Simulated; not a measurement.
A geometry from early in the relaxation of O on the 1x1 (10-10) surface of wurtzite ZnO (cut with top plane O + Zn), one in a 1x1 cell, started at the site 'top O'.

Host crystal: wurtzite ZnO, with a band gap (PBE, scalar-relativistic without spin-orbit coupling).

```xyz
17
Lattice="3.2795 0.0000 0.0000 0.0000 5.2938 0.0000 0.0000 0.0000 28.5000" Properties=species:S:1:pos:R:3 pbc="T T T"
O      1.6397     1.9981     9.5337
Zn     1.6397     5.4592     9.8703
O      0.0000     4.6170    10.4747
Zn     0.0000     2.6193    10.3425
O      0.0000     1.9680    12.3364
Zn     0.0000     5.2726    12.4339
O      1.6397     4.6064    13.3227
Zn     1.6397     2.5965    13.2567
O      1.6397     1.9762    15.2034
Zn     1.6397     5.2635    15.2097
O      0.0000     4.6405    16.1933
Zn     0.0000     2.6391    16.0833
O      0.0000     2.0457    18.1066
Zn     0.0000     5.3909    18.0266
O      1.6397     4.6687    18.8547
Zn     1.6397     2.7034    18.8774
O      1.6397     4.5147    20.3577
```

Slab: 17 atoms, 9.4 Å thick at the start under the adsorbate (thin: gaps and levels are the slab's own); k 6x4x1, smearing 0.01 eV, dipole-corrected; one frame; start symmetry kept, larger cells not searched; spin-polarised, no spin-orbit, no U, no dispersion correction.

Q: Which of the free atoms feel forces over three tenths of the largest in PBE run with an electronic-structure code, and what are they? Held atoms (counted from 1): 1, 2, 3, 4, 5, 6, 7, 8.

A: 

```tsv
atom	Fx (eV/Å)	Fy	Fz
O17	0.00	-1.02	-0.67
Zn16	0.00	0.46	1.06
O15	0.00	0.57	-0.50
Zn14	0.00	-0.22	0.30
```
